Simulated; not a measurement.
(GaP)4/(InP)10 zinc blende (110) superlattice on GaP, space group Pmn2_1.

```
CELL_PARAMETERS angstrom
      3.89389     0.00000     0.00000
      0.00000     5.50491     0.00000
      0.00000     0.00000    30.18995
ATOMIC_POSITIONS crystal
  Ga 0.00000 0.98685 0.00097
  P  0.50000 0.23042 0.00240
  Ga 0.50000 0.48458 0.06596
  P  0.00000 0.73222 0.06478
  Ga 0.00000 0.98458 0.12899
  P  0.50000 0.23222 0.13017
  Ga 0.50000 0.48685 0.19398
  P  0.00000 0.73042 0.19255
  In 0.00000 0.98731 0.26287
  P  0.50000 0.27170 0.26190
  In 0.50000 0.49066 0.33661
  P  0.00000 0.77262 0.33752
  In 0.00000 0.99171 0.41183
  P  0.50000 0.27286 0.41124
  In 0.50000 0.49164 0.48565
  P  0.00000 0.77265 0.48611
  In 0.00000 0.99188 0.56048
  P  0.50000 0.27290 0.56012
  In 0.50000 0.49188 0.63448
  P  0.00000 0.77290 0.63484
  In 0.00000 0.99164 0.70930
  P  0.50000 0.27265 0.70884
  In 0.50000 0.49171 0.78312
  P  0.00000 0.77286 0.78371
  In 0.00000 0.99066 0.85834
  P  0.50000 0.27262 0.85744
  In 0.50000 0.48731 0.93208
  P  0.00000 0.77170 0.93306
```

The numbers are results of PBE (plane waves to 420 eV, PAW), not measurements. Spin–orbit coupling is left out; PBE gaps are too small against experiment. Its k-point mesh 6×5×1, Fermi–Dirac width 0.01 eV.

Q: List the levels next to the gap at Γ of this cell's own (folded) zone, from the top of the valence band (the table ends after a fixed count of bands, which can cut a degenerate set).

A: 
| band | E − E_v (eV) |
|---|---|
| v4 | -0.416 |
| v3 | -0.255 |
| v2 | -0.098 |
| v1 | 0.000 |
| c1 | 0.241 |
| c2 | 0.389 |
| c3 | 1.085 |
| c4 | 1.313 |
